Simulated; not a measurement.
Base system: Y in the hcp (Mg type) structure (space group P6_3/mmc, No. 194; a = 3.656 Å, c = 5.679 Å). Axes: x lies along a and z along c of the hexagonal cell.

The values are results of plane-wave PAW DFT at the PBE level (unnamed code 420 eV), no SOC, earlier PAW set, not measurements.

Before the change:

- Shortest interatomic distance: 3.538 Å
- Band gap: zero

Now apply this change: a free-standing slab of 2 layers (2 atoms, 1 a layer) is cut normal to the z axis, with 15 Å of vacuum and the in-plane cell held at bulk.

Question: Predict the new shortest interatomic distance, excess energy per area of both faces and band gap.

Answer: The shortest interatomic distance drops by 0.157 Å (3.538 Å → 3.381 Å); the excess energy per area of both faces (slab less bulk energy over the cell's area: twice a surface energy) amounts to 1.87 J/m²; the band gap is still zero.

The excess energy carries the mismatch between the slab's and the bulk's meshes. Whether these cells are dynamically stable was not tested. All final runs are without spin polarisation.
